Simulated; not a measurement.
The parent structure is MgAl$_{2}$O$_{4}$ in the spinel structure (space group Fd-3m, No. 227; a = 8.1059 Å). Axes: x, y, z lie along the cube axes.

Level of theory: PBEsol, without spin-orbit coupling.

For the base:

```
Quantity           Value
---------------  -------
Band gap         5.21 eV
Volume per atom  9.51 Å³
```

Modification: compressive biaxial strain of 0.52 % in the plane normal to [110], as in epitaxy on a mismatched substrate; the out-of-plane cell vector and the atoms relax.

Question: Estimate the effect on the band gap, energy relative to the base, in-plane stress and volume per atom.

Answer: The band gap grows by 0.03 eV, from 5.21 eV to 5.24 eV; the energy goes up by 0.7 meV/atom; the mean in-plane stress (compression positive) amounts to +2.1 GPa; the volume per atom drops by 0.07 Å³ to 9.44 Å³.

No phonon test of stability was made.
